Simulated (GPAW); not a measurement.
GPAW run on PbTiO₃ (P4mm, 5 atoms in the cell): self-consistent single point.

Level of theory: PBE, GPAW PAW datasets PBE (gpaw-data 1.0.1) (plane waves; GPAW).

The change in words: lattice scaled by 0.98. Reference geometry:
```
PbTiO3
1.0
    3.82824     0.00000     0.00000
    0.00000     3.82824     0.00000
    0.00000     0.00000     4.07364
Ti Pb O
1 1 3
Direct
  0.50000   0.50000   0.53800
  0.00000   0.00000   0.00000
  0.50000   0.50000   0.11200
  0.00000   0.50000   0.61200
  0.50000   0.00000   0.61200
```

Reference input (self-consistent single point, DFT PBE, plane waves, GPAW PAW datasets PBE (gpaw-data 1.0.1)): mode = pw; ecut = 900 eV; xc = PBE; kpts = 7 7 7; mesh shift (steps) = 0 0 0; occupations.name = fermi-dirac; occupations.width = 0.05 eV; nbands = -8; convergence.density = 1e-05 e/electron; convergence.energy = 1e-05 eV/electron; convergence.bands = -6; symmetry.symmorphic = false. This run's input differs from it in these lines:

```diff
@@ -5,10 +5,10 @@
 atoms = Atoms(['Ti', 'Pb', 'O', 'O', 'O'],
-              cell=[[3.828240, 0.000000, 0.000000],
-                    [0.000000, 3.828240, 0.000000],
-                    [0.000000, 0.000000, 4.073640]],
-              positions=[[1.914120, 1.914120, 2.191618],
+              cell=[[3.751675, 0.000000, 0.000000],
+                    [0.000000, 3.751675, 0.000000],
+                    [0.000000, 0.000000, 3.992167]],
+              positions=[[1.875838, 1.875838, 2.147786],
                          [0.000000, 0.000000, 0.000000],
-                         [1.914120, 1.914120, 0.456248],
-                         [0.000000, 1.914120, 2.493068],
-                         [1.914120, 0.000000, 2.493068]],
+                         [1.875838, 1.875838, 0.447123],
+                         [0.000000, 1.875838, 2.443206],
+                         [1.875838, 0.000000, 2.443206]],
               pbc=True)
```

Log, with long lists cut:

```
     iter     time        total  log10-change:
                         energy   eigst   dens
iter:   1 --:--:--   -42.895774   +0.43
iter:   2 --:--:--   -41.038124   -0.79  -0.96
iter:   3 --:--:--   -37.029140   -0.22  -1.02
iter:   4 --:--:--   -37.106577   -1.45  -1.42
iter:   5 --:--:--   -37.070731   -1.08  -1.40
   [... 6 lines left out ...]
iter:  12 --:--:--   -36.780478   -5.04  -2.93
iter:  13 --:--:--   -36.779993   -3.26  -3.00
iter:  14 --:--:--   -36.779514   -4.68  -3.04
iter:  15 --:--:--   -36.779471   -4.83  -3.28
iter:  16 --:--:--   -36.779469c  -5.00  -3.36
iter:  17 --:--:--   -36.779466c  -5.93  -3.39
iter:  18 --:--:--   -36.779419c  -4.80  -3.43
iter:  19 --:--:--   -36.779414c  -6.16  -3.83
iter:  20 --:--:--   -36.779416c  -6.69  -4.07
iter:  21 --:--:--   -36.779412c  -6.71  -4.10
iter:  22 --:--:--   -36.779410c  -5.86  -4.21
iter:  23 --:--:--   -36.779410c  -6.79  -4.56
iter:  24 --:--:--   -36.779409c  -6.68  -4.55
iter:  25 --:--:--   -36.779409c  -8.03c -4.94
iter:  26 --:--:--   -36.779409c  -9.08c -5.28c
Converged after 26 iterations.

Dipole moment: (0.000009, 0.000009, -2.530710) |e|*Ang

Energy contributions relative to reference atoms: (reference = -596621.034549)

Kinetic:        +87.894227
Potential:      -85.034274
External:        +0.000000
XC:             -40.294373
Entropy (-ST):   -0.000000
Local:           +0.655011
SIC:             +0.000000
--------------------------
Free energy:    -36.779409
Extrapolated:   -36.779409

Showing only first 2 kpts
 Kpt  Band  Eigenvalues  Occupancy
  0    20      6.79376    2.00000
  0    21      6.79376    2.00000
  0    22     10.31407    0.00000
  0    23     11.50434    0.00000

  1    20      6.84795    2.00000
  1    21      6.84795    2.00000
  1    22     10.31186    0.00000
  1    23     11.69466    0.00000

Fermi level: 9.40183

Gap: 1.775 eV
Transition (v -> c):
   [... lines left out ...]
Direct gap: 2.209 eV
   [... lines left out ...]

Forces in eV/Ang:
  0 Ti    0.00000    0.00000    1.35175
  1 Pb    0.00000    0.00000    0.79707
  2 O     0.00000    0.00000   -2.55704
  3 O     0.00000    0.00000    0.20461
  4 O     0.00000    0.00000    0.20461

Stress tensor:
    -0.202172     0.000000     0.000000
     0.000000    -0.202172     0.000000
     0.000000     0.000000    -0.211000
Stress (GPa, Voigt): [-32.3915 -32.3915 -33.8059   0.       0.       0.    ]
```

The run converged in 26 iterations. GPAW prints stress with tension positive. Against the reference run the free energy goes up by 108 meV/atom, the largest force goes from 1.400 to 2.557 eV/Å and the gap on the mesh goes from 1.869 to 1.775 eV.

At such cutoffs GPAW's stress carries a finite-basis (Pulay) error, which enters relaxed cells too; its log prints stress with tension positive.

The starting cell has typed, rounded lattice constants, without a prior relaxation at this level. Its lattice was rescaled by a random factor within 2.5 % of one. For this run, on top of that: lattice scaled by 0.98. Spin-orbit coupling is off. Forces in this geometry exceed 1 eV/Å.

Cost on one core of a shared machine: roughly 3 min.
